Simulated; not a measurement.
Starting structure for a constructed model of the (100) surface of rock-salt TaC, a layer of Cu, one atom over each Ta (bottom of the slab: a bare face, its two planes held).

```xyz
13
Lattice="3.1647 0.0000 0.0000 0.0000 3.1647 0.0000 0.0000 0.0000 30.5000" Properties=species:S:1:pos:R:3 pbc="T T T"
C      0.0000     0.0000     8.0855
Ta     1.5824     1.5824     8.0855
C      1.5824     1.5824    10.3233
Ta     0.0000     0.0000    10.3233
C      0.0000     0.0000    12.5611
Ta     1.5824     1.5824    12.5611
C      1.5824     1.5824    14.7989
Ta     0.0000     0.0000    14.7989
C      0.0000     0.0000    17.0367
Ta     1.5824     1.5824    17.0367
C      1.5824     1.5824    19.2745
Ta     0.0000     0.0000    19.2745
Cu     0.0000     0.0000    22.4145
```

All values below come from PBE (plane waves to 420 eV, PAW).

Set-up: 13 atoms, 14.3 Å thick at the start; mesh 12x12x1; 0.1 eV smearing; dipole correction on; 4 atoms held, the rest relaxed; start symmetry kept, larger cells not searched; no spin, no spin-orbit, no U. Held atoms (counted from 1): 1, 2, 3, 4.

Problem. Which atoms move most when this structure relaxes, how far, and what energy is gained?

Solution. the energy falls by 0.32 eV. In PBE it lies 0.80 eV a 1x1 cell over the lowest computed structure of the same composition (a layer of Cu, one atom over each C). Moves over a fifth of the largest (Å, atoms counted from 1):

```tsv
atom	Δx	Δy	Δz
Cu13	0.00	0.00	-0.56
```

Path of the relaxation:

```json
[
 {"step": "1", "E − E_final (eV)": "0.318", "largest force component (eV/Å)": "0.973"},
 {"step": "2", "E − E_final (eV)": "0.124", "largest force component (eV/Å)": "0.535"},
 {"step": "3", "E − E_final (eV)": "0.030", "largest force component (eV/Å)": "0.312"},
 {"step": "4", "E − E_final (eV)": "0.008", "largest force component (eV/Å)": "0.197"},
 {"step": "5", "E − E_final (eV)": "0.000", "largest force component (eV/Å)": "0.032"},
 {"step": "6", "E − E_final (eV)": "0.000", "largest force component (eV/Å)": "0.009"}
]
```
